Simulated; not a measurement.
# CaS, response to strain

Consider CaS in the rock salt structure (space group Fm-3m, No. 225; a = 5.712 Å). Axes: x, y, z lie along the cube axes.

Strains are applied to the cell and any free atomic positions relax; under biaxial strain the out-of-plane vector relaxes too.

The values are results of PBE (PAW; 420 eV plane waves; spin-orbit coupling left out), not measurements.

Notes on the quantities. energy relative to the base: free energy F.

```csv
"biaxial strain, plane normal [111], relaxed out of plane (%)",energy relative to the base (meV/atom)
0,0.0
0.42,0.3
0.83,1.1
1.25,2.5
1.67,4.5
2.08,?
2.5,9.8
```

Problem. Fit ΔE = Aε² + Bε³ (ε in %) to the rows shown and predict the withheld row.

Solution. Least squares on the printed values gives A = 1.67 and B = -0.039 meV/atom (largest residual 0.0 meV/atom); this predicts 6.9 meV/atom, and the run gives 6.9 meV/atom, in agreement.

Whether these cells are dynamically stable was not tested.
